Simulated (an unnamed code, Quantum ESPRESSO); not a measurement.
An unnamed-code input for a self-consistent single point of Ti₃O₄ (P1, 7 atoms in the cell) (DFT, PBEsol, plane waves, PAW files made with PBE):

Unnamed-code input:
```yaml
# Ti3O4
crystal:
  lattice:
    - [2.982733, -4.158712, 0.000000]
    - [2.982733, 4.158712, 0.000000]
    - [0.000000, 0.000000, 3.078673]
  atoms:
    - { symbol: Ti, position: [0.011621, 0.003695, 0.491583] }
    - { symbol: Ti, position: [0.499476, -0.011600, 0.000384] }
    - { symbol: Ti, position: [-0.001049, 0.503327, -0.016200] }
    - { symbol: O, position: [0.749469, 0.758243, 0.016199] }
    - { symbol: O, position: [0.246339, 0.228461, -0.004927] }
    - { symbol: O, position: [0.253153, 0.753328, 0.516458] }
    - { symbol: O, position: [0.740990, 0.264546, 0.496502] }
basis:
  ecutwfc: 420.0
kpoints:
  mp_grid: { grid: [5, 5, 8] }
hamiltonian:
  xc: pbesol
  pseudopotentials: { paw: { folder: ./paw }, kind: paw }
scf:
  occupations: { method: fermi_dirac, width: 0.1 }
output:
  forces: true
  eigenvalues: true
  stress: true
```

Q: Write the same calculation as an input for Quantum ESPRESSO.

A: One input that does it (others would too):

```fortran
&control
  calculation = 'scf',
  prefix = 'Ti3O4',
  outdir = './work',
  pseudo_dir = './',
  verbosity = 'high',
  tprnfor = .true.,
  tstress = .true.,
/
&system
  ibrav = 0,
  nat = 7,
  ntyp = 2,
  ecutwfc = 50,
  ecutrho = 400,
  occupations = 'smearing',
  smearing = 'fd',
  degauss = 0.0073499,
/
&electrons
  conv_thr = 1.0d-9,
  mixing_beta = 0.7,
/
ATOMIC_SPECIES
Ti    47.8670  ti_pbesol_v1.4.uspp.F.UPF
O     15.9990  o_pbesol_v1.2.uspp.F.UPF
ATOMIC_POSITIONS angstrom
Ti    0.04568354   -0.03296195    1.51342331
Ti    1.45520384   -2.12541789    0.00118221
Ti    1.49816117    2.09755452   -0.04987450
O     4.49710234    0.03648854    0.04987142
O     1.41620163   -0.07434945   -0.01516862
O     3.00206409    2.08008377    1.59000530
O     2.99924541   -1.98139338    1.52856730
K_POINTS automatic
5 5 8  0 0 0
CELL_PARAMETERS angstrom
   2.98273300    -4.15871200     0.00000000
   2.98273300     4.15871200     0.00000000
   0.00000000     0.00000000     3.07867300
```

Basis settings and potentials, where a program has them, do not carry over. This input uses DFT, PBEsol, plane waves, GBRV 1.5 ultrasoft (PBESOL) pseudopotentials.

The starting cell comes from a database of computed structures (which also holds hypothetical and non-ambient phases and stackings), without a prior relaxation at this level. Its lattice was rescaled by a random factor within 2.5 % of one. For this run, on top of that: atoms moved at random.
